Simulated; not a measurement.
# A worked fit of the pressure against the volume, with one run withheld: CuZn (Pm-3m, 2 atoms in the cell)

```
CuZn
1.0
    2.99779     0.00000     0.00000
    0.00000     2.99779     0.00000
    0.00000     0.00000     2.99779
Zn Cu
1 1
Cartesian
  1.49890   1.49890   1.49890
  0.00000   0.00000   0.00000
```

Level of theory: PBEsol, PAW files made with PBE (plane waves).

Base settings: basis.ecutwfc = 420 eV; kpoints.mp_grid.grid = 7 7 7; kpoints.mp_grid.shift = 0.5 0.5 0.5; hamiltonian.xc = pbesol; hamiltonian.pseudopotentials = {kind: paw} (an earlier, softer set of the program's PAW files); scf.occupations.method = cold; scf.occupations.width = 0.1 eV.

The starting cell has typed, rounded lattice constants, without a prior relaxation at this level. Its lattice was rescaled by a random factor within 2.5 % of one. Spin polarisation is off. In the cell shown, with a pressure of about -10 GPa the cell is away from its equilibrium volume at this level. The program's pressure includes its estimate of the finite-basis (Pulay) stress.

Murnaghan's equation with B′ set to 4 (a common value, assumed and not fitted) makes the pressure a straight line in x = (V₁/V)⁴, here with V₁ = 13.470 Å³/atom: P = a + b·x. The rows are the cell shown with its lattice scaled (for instance lattice scaled by 0.97, lattice scaled by 0.985, lattice scaled by 1.015, lattice scaled by 1.03); fractional positions and shape were held.

```
volume (Å³/atom)  (V₁/V)⁴  pressure (GPa)
----------------  -------  --------------
14.719             0.7014          -15.81
14.085             0.8365          -13.32
13.470             1.0000           -9.97
12.873             1.1988               ?
12.294             1.4411            0.10
```

Task: Fit the line to the 4 rows given and predict the withheld one.

Result: Means: x̄ = 0.99475, ȳ = -9.7500. Σ(x − x̄)(y − ȳ) = 6.738 and Σ(x − x̄)² = 0.3104, so b = 21.71 and a = ȳ − b·x̄ = -31.346; P = 0 at x₀ = −a/b = 1.4439, so V₀ = V₁·x₀^(−1/4) = 12.29 Å³/atom and B₀ = 4·b·x₀ = 125 GPa (for B′ = 4 and held positions; extrapolated beyond the rows). The largest residual of the fitted rows is 0.33. At x = 1.1988 the line gives -5.32 GPa. The run gave -5.58 GPa, a miss of 0.26 GPa. The rows were chosen because the form fits them, the withheld one included, so this shows the method and is no test of the form.

Left out of this page: 5 runs of the series outside the window shown, repeating another row's setting, or not comparable.

Keys are those of the program.
